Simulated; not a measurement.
(Si)6/(Ge)2 diamond-structure (001) superlattice on Si, space group Pmma. The indices count pairs of atomic layers: 12 layers of Si and 4 of Ge.

```xyz
16
Lattice="3.8690 0.0000 0.0000 0.0000 3.8690 0.0000 0.0000 0.0000 22.3355" Properties=species:S:1:pos:R:3 pbc="T T T"
Si     0.0000     0.0000    -0.0058
Si     1.9345     0.0000     1.3561
Si     1.9345     1.9345     2.7240
Si     0.0000     1.9345     4.0913
Si     0.0000     0.0000     5.4583
Si     1.9345     0.0000     6.8252
Si     1.9345     1.9345     8.1921
Si     0.0000     1.9345     9.5590
Si     0.0000     0.0000    10.9260
Si     1.9345     0.0000    12.2933
Si     1.9345     1.9345    13.6612
Si     0.0000     1.9345    15.0231
Ge     0.0000     0.0000    16.4447
Ge     1.9345     0.0000    17.9346
Ge     1.9345     1.9345    19.4182
Ge     0.0000     1.9345    20.9081
```

Computed with PBE (plane waves to 420 eV, PAW). No spin–orbit coupling; PBE gaps are too small against experiment. Its k-point mesh 8×8×2, Fermi–Dirac width 0.01 eV.

**Question.** List the levels next to the gap at Γ of this cell's own (folded) zone, from the top of the valence band (the table ends after a fixed count of bands, which can cut a degenerate set).

**Answer.** 
```json
[
 {"band": "v4", "E − E_v (eV)": "-0.854"},
 {"band": "v3", "E − E_v (eV)": "-0.275"},
 {"band": "v2", "E − E_v (eV)": "-0.028"},
 {"band": "v1", "E − E_v (eV)": "0.000"},
 {"band": "c1", "E − E_v (eV)": "0.385"},
 {"band": "c2", "E − E_v (eV)": "0.401"},
 {"band": "c3", "E − E_v (eV)": "0.634"},
 {"band": "c4", "E − E_v (eV)": "0.668"}
]
```
